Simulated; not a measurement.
**Ru: uniaxial strain ε_zz = −1.21 %**

Consider Ru in the hcp (Mg type) structure (space group P6_3/mmc, No. 194; a = 2.691 Å, c = 4.249 Å; relaxed with 0.1 eV smearing). Axes: x lies along a and z along c of the hexagonal cell.

It is then changed as follows: the cell is compressed by 1.21 % along z with no lateral relaxation; the atoms relax in the strained cell.

The values are results of PBEsol/PAW, spin-orbit coupling left out, earlier PAW set, not measurements. Γ-centred 25×25×14 mesh, Fermi–Dirac width 0.1 eV.

```tsv
quantity	base	changed	shift
volume per atom	13.33 Å³	13.17 Å³	-0.16 Å³
space group	P6_3/mmc (No. 194)	P6_3/mmc (No. 194)	–
shortest interatomic distance	2.632 Å	2.612 Å	-0.020 Å
energy relative to the base (free energy F)	0 meV/atom	+4.4 meV/atom	+4.4 meV/atom
pressure (mean of the normal stresses, compression positive)	0.0 GPa	4.6 GPa	+4.6 GPa
band gap	zero	zero	–
stress (xx, yy, zz, yz, xz, xy; compression positive)	–	(2.4, 2.4, 9.0, 0.0, 0.0, 0.0) GPa	–
```

Final structure:

```
CELL_PARAMETERS angstrom
      2.69148     0.00000     0.00000
     -1.34574     2.33089     0.00000
      0.00000     0.00000     4.19778
ATOMIC_POSITIONS crystal
  Ru 0.33333 0.66667 0.75000
  Ru 0.66667 0.33333 0.25000
```

Stability against distortions was not tested. The final runs are not spin-polarised.
